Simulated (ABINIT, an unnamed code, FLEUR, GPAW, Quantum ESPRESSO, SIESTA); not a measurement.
## Si (P1, 4 atoms in the cell) computed with different codes at matched settings

Self-consistent single point.

```xyz
4
Lattice="3.8313 0.0000 0.0000 -1.9157 3.3180 0.0000 0.0000 0.0000 6.3326" Properties=species:S:1:pos:R:3 pbc="T T T"
Si    -0.0136     2.2107     0.4376
Si     1.9254     1.0908     5.9293
Si     1.8862     1.0939     3.5500
Si     0.0333     2.2406     2.7484
```

Shared settings, as the unnamed code writes them: kpoints.mp_grid.grid = 6 6 3; scf.occupations.method = fermi_dirac; scf.occupations.width = 0.01 eV. Potentials and cutoffs stand in the table.

```
code                                                                                                                                 model  pressure (GPa)  largest force (eV/Å)  gap on the mesh (eV)         cutoff
----------------  ------------------------------------------------------------------------------------------------------------------------  --------------  --------------------  --------------------  -------------
Quantum ESPRESSO                                                                       LDA (PZ), GBRV 1.5 ultrasoft (LDA) pseudopotentials           -1.92                 0.959                 0.049          40 Ry
FLEUR                                                         LDA (Perdew-Zunger), all-electron FLAPW (FLEUR), scalar-relativistic valence               –                 0.964                 0.047  Kmax 4 1/bohr
unnamed                                                                                        LDA (PW92), default PAW files made with PBE           -1.88                 0.958                     –        default
GPAW                                                                         LDA (Perdew-Wang 92), GPAW PAW datasets LDA (gpaw-data 1.0.1)           -1.61                 0.965                 0.046         600 eV
ABINIT                                                                                                  LDA (PW92), PAW (JTH v2.0 LDA PAW)           -1.86                 0.959                 0.054         544 eV
SIESTA            LDA PW92, numerical atomic orbitals DZP, PseudoDojo LDA standard norm-conserving potentials (rewritten from UPF to PSML)           -1.01                 1.008                 0.069    grid 350 Ry
```

Size of the force on each atom (eV/Å): Sizes of forces hide their directions.

| code | Si1 | Si2 | Si3 | Si4 |
|---|---|---|---|---|
| Quantum ESPRESSO | 0.845 | 0.368 | 0.853 | 0.959 |
| FLEUR | 0.848 | 0.369 | 0.858 | 0.964 |
| unnamed code | 0.844 | 0.368 | 0.852 | 0.958 |
| GPAW | 0.849 | 0.369 | 0.859 | 0.965 |
| ABINIT | 0.845 | 0.368 | 0.853 | 0.959 |
| SIESTA | 0.879 | 0.381 | 0.897 | 1.008 |

A dash marks a value that a program does not give, or that is left out as unsure.

No gap is tabulated for the unnamed code: it is not read from that output, or partly filled or unconverged empty levels leave it unsure.

Gaps are read on the mesh.

The spread over the programs that give each value: pressure within 0.91 GPa; largest force within 0.050 eV/Å; gap on the mesh within 0.023 eV.

SIESTA uses small atom-centred bases, whose incompleteness enters pressures, forces and empty levels differently from a plane-wave cutoff. FLEUR treats all electrons, but the usual bases taken here (sphere radii, linearisation, local orbitals, empty states) were not tested for convergence, so the values are no reference for the others. The unnamed code's pressure is given at a fixed set of plane waves, as the other plane-wave codes print theirs; with its correction for the finite basis it is -1.83 GPa. The same LDA comes in different parametrisations, which differ slightly.

On the base mesh (7 7 4) the same programs gave: the unnamed code pressure -1.92 GPa; Quantum ESPRESSO pressure -1.96 GPa, gap on the mesh 0.113 eV; ABINIT pressure -1.91 GPa, gap on the mesh 0.117 eV; GPAW pressure -1.66 GPa, gap on the mesh 0.110 eV; FLEUR gap on the mesh 0.111 eV; SIESTA pressure -1.07 GPa, gap on the mesh 0.132 eV.

The starting cell comes from a database of computed structures (which also holds hypothetical and non-ambient phases and stackings), without a prior relaxation at this level. Its atoms were displaced at random from the sites of space group no. 194.

Left out of this page: CP2K (on another mesh).

Keys are those of the unnamed code.
